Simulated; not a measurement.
**Response to strain in TiO2**

Start from TiO2 in the anatase structure (space group I4_1/amd, No. 141).

```xyz
6
Lattice="-1.8697 1.8697 4.7275 1.8697 -1.8697 4.7275 1.8697 1.8697 -4.7275" Properties=species:S:1:pos:R:3 pbc="T T T"
Ti     0.0000     1.8697     2.3638
Ti     0.0000     0.0000     0.0000
O      0.0000     1.8697     0.3973
O      0.0000     0.0000     7.4886
O      0.0000     0.0000     1.9665
O      0.0000     1.8697     4.3303
```

Cartesian axes are those of the cell as printed.

Strains are applied to the cell and any free atomic positions relax.

Calculations: LDA/PAW, spin-orbit coupling left out.

Candidates:
(a) uniaxial strain ε_zz = +0.60 %
(b) uniaxial strain ε_zz = +1.20 %
(c) uniaxial strain ε_zz = +2.40 %
(d) uniaxial strain ε_zz = +1.80 %
(e) uniaxial strain ε_zz = +3.00 %

Notes on the quantities. energy relative to the base: free energy F.

Problem. Order them by energy relative to the base, highest first.

Solution. (e) uniaxial strain ε_zz = +3.00 % (+6.2 meV/atom), (c) uniaxial strain ε_zz = +2.40 % (+4.0 meV/atom), (d) uniaxial strain ε_zz = +1.80 % (+2.2 meV/atom), (b) uniaxial strain ε_zz = +1.20 % (+1.0 meV/atom), (a) uniaxial strain ε_zz = +0.60 % (+0.3 meV/atom)

No phonon test of stability was made. The final runs are not spin-polarised.
